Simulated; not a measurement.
Starting geometry of a relaxation of a model of amorphous carbon (C80), as a machine-learned potential (CHGNet) and a short ab initio anneal left it, thermal displacements included (the thermostat lags, so the frame can be far hotter than the set 300 K). It is a model cell: composition and starting density were chosen by hand, and all elements were melted together.

```yaml
crystal:
  lattice:
    - [8.43132, 0.00000, 0.00000]
    - [0.00000, 8.43132, 0.00000]
    - [0.00000, 0.00000, 8.43132]
  atoms:
    - { symbol: C, position: [0.42045, 0.15221, 0.44806] }
    - { symbol: C, position: [0.87753, 0.93404, 0.47051] }
    - { symbol: C, position: [0.57036, 0.36735, 0.37610] }
    - { symbol: C, position: [0.97311, 0.94877, 0.04948] }
    - { symbol: C, position: [0.72894, 0.93169, 0.20880] }
    - { symbol: C, position: [0.09262, 0.11323, 0.49599] }
    - { symbol: C, position: [0.73233, 0.71589, 0.53568] }
    - { symbol: C, position: [0.22397, 0.05602, 0.83997] }
    - { symbol: C, position: [0.99895, 0.98956, 0.56313] }
    - { symbol: C, position: [0.71581, 0.91499, 0.92694] }
    - { symbol: C, position: [0.56371, 0.05636, 0.44255] }
    - { symbol: C, position: [0.25101, 0.41702, 0.08545] }
    - { symbol: C, position: [0.67129, 0.03643, 0.57639] }
    - { symbol: C, position: [0.30717, 0.33363, 0.80215] }
    - { symbol: C, position: [0.47005, 0.63629, 0.39198] }
    - { symbol: C, position: [0.29429, 0.01831, 0.69842] }
    - { symbol: C, position: [0.05368, 0.73148, 0.81463] }
    - { symbol: C, position: [0.75128, 0.87165, 0.60624] }
    - { symbol: C, position: [0.49121, 0.79630, 0.79137] }
    - { symbol: C, position: [0.74979, 0.35589, 0.18591] }
    - { symbol: C, position: [0.53073, 0.63597, 0.80542] }
    - { symbol: C, position: [0.04867, 0.61255, 0.97302] }
    - { symbol: C, position: [0.15296, 0.26569, 0.06030] }
    - { symbol: C, position: [0.46315, 0.83336, 0.05255] }
    - { symbol: C, position: [0.12881, 0.69713, 0.63671] }
    - { symbol: C, position: [0.29955, 0.73208, 0.61515] }
    - { symbol: C, position: [0.56588, 0.87845, 0.92632] }
    - { symbol: C, position: [0.12527, 0.57139, 0.38623] }
    - { symbol: C, position: [0.81328, 0.42808, 0.49194] }
    - { symbol: C, position: [0.36545, 0.18177, 0.26702] }
    - { symbol: C, position: [0.90197, 0.53514, 0.00881] }
    - { symbol: C, position: [0.54956, 0.42282, 0.96705] }
    - { symbol: C, position: [0.44543, 0.05990, 0.19203] }
    - { symbol: C, position: [0.47589, 0.32361, 0.22303] }
    - { symbol: C, position: [0.54920, 0.70358, 0.11984] }
    - { symbol: C, position: [0.08650, 0.85021, 0.14019] }
    - { symbol: C, position: [0.97915, 0.26293, 0.84504] }
    - { symbol: C, position: [0.95818, 0.98535, 0.73572] }
    - { symbol: C, position: [0.39768, 0.61151, 0.54362] }
    - { symbol: C, position: [0.60123, 0.70433, 0.39520] }
    - { symbol: C, position: [0.81505, 0.88549, 0.76617] }
    - { symbol: C, position: [0.83450, 0.59290, 0.51048] }
    - { symbol: C, position: [0.75168, 0.16486, 0.65984] }
    - { symbol: C, position: [0.07469, 0.43786, 0.64274] }
    - { symbol: C, position: [0.80000, 0.97922, 0.06009] }
    - { symbol: C, position: [0.58335, 0.02812, 0.28304] }
    - { symbol: C, position: [0.65935, 0.77257, 0.24428] }
    - { symbol: C, position: [0.47658, 0.32614, 0.50920] }
    - { symbol: C, position: [0.92212, 0.11574, 0.08901] }
    - { symbol: C, position: [0.07009, 0.15916, 0.33340] }
    - { symbol: C, position: [0.48650, 0.32925, 0.83205] }
    - { symbol: C, position: [0.60272, 0.58733, 0.95057] }
    - { symbol: C, position: [0.06838, 0.91777, 0.86701] }
    - { symbol: C, position: [0.88134, 0.72137, 0.81400] }
    - { symbol: C, position: [0.84542, 0.99740, 0.31282] }
    - { symbol: C, position: [0.33374, 0.43392, 0.53236] }
    - { symbol: C, position: [0.34582, 0.43811, 0.22522] }
    - { symbol: C, position: [0.98111, 0.26948, 0.03017] }
    - { symbol: C, position: [0.03867, 0.56341, 0.54766] }
    - { symbol: C, position: [0.89555, 0.40319, 0.10824] }
    - { symbol: C, position: [0.37251, 0.86190, 0.70641] }
    - { symbol: C, position: [0.37025, 0.96275, 0.09657] }
    - { symbol: C, position: [0.56355, 0.38925, 0.67475] }
    - { symbol: C, position: [0.86668, 0.13502, 0.78041] }
    - { symbol: C, position: [0.95033, 0.35279, 0.72121] }
    - { symbol: C, position: [0.24306, 0.44550, 0.36847] }
    - { symbol: C, position: [0.42220, 0.61176, 0.23332] }
    - { symbol: C, position: [0.15631, 0.56615, 0.08775] }
    - { symbol: C, position: [0.92793, 0.12257, 0.26756] }
    - { symbol: C, position: [0.11724, 0.67402, 0.22637] }
    - { symbol: C, position: [0.20629, 0.21373, 0.89810] }
    - { symbol: C, position: [0.52359, 0.54767, 0.65431] }
    - { symbol: C, position: [0.24838, 0.39265, 0.67523] }
    - { symbol: C, position: [0.27063, 0.08315, 0.54839] }
    - { symbol: C, position: [0.76387, 0.34657, 0.63406] }
    - { symbol: C, position: [0.19536, 0.15062, 0.21405] }
    - { symbol: C, position: [0.79933, 0.62838, 0.92449] }
    - { symbol: C, position: [0.71656, 0.35958, 0.34828] }
    - { symbol: C, position: [0.20749, 0.97166, 0.14795] }
    - { symbol: C, position: [0.59466, 0.34299, 0.10740] }
```

Computed with PBE-D3(BJ), scalar-relativistic without spin-orbit coupling (plane waves to 420 eV, PAW). Sampling: one k-point at (1/4, 1/4, 1/4); Fermi-Dirac width 0.05 eV; no spin polarisation. The cell may change its volume, not its shape.

Cut-offs for bonds: C-C 1.83 Å.

### Question
What does the relaxation do?

### Answer
The energy falls by 260 meV/atom in 22 steps, and the largest force component goes from 11.23 to 0.011 eV/Å. Self-consistency was reached. The volume changes by +2.1 %, to 611.9 Å³ (the energy change holds a step of up to some meV/atom where a fresh plane-wave basis is taken at the new cell). Stress components of up to 7.6 GPa stay. Mean coordination at one set of cut-offs (metal atoms count anions alone where O, N, F or Cl are present): C 3.30 to 3.33.

### Question
Which 6 atoms move most, and how (Å, apart from the cell's own change and a common shift)?

### Answer

```
atom     dx     dy     dz
----  -----  -----  -----
C19   -0.31   0.03   0.44
C37   -0.41   0.02   0.04
C55    0.22  -0.29   0.14
C65   -0.26   0.27   0.06
C62    0.05  -0.26   0.27
C6     0.29  -0.21  -0.01
```
